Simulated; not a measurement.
We consider antifluorite Li2Te, described by LDA+SOC (plane waves, PAW).

Run with plane-wave cutoff 520 eV, 10×10×10 k mesh, Fermi–Dirac smearing 0.01 eV, PAW data made under PBE.

The cell has the measured lattice: a = b = c = 6.5168 Å, α = β = γ = 90.00°.

### Question
Give the computed band gap and smallest direct gap on the k points sampled.

### Answer

- band gap: 2.11 eV (indirect)
- smallest direct gap on the k points sampled: 2.70 eV

Note: cell and atoms aren't relaxed at this level (pressure -2.0 GPa).

Computed values are for the static lattice.
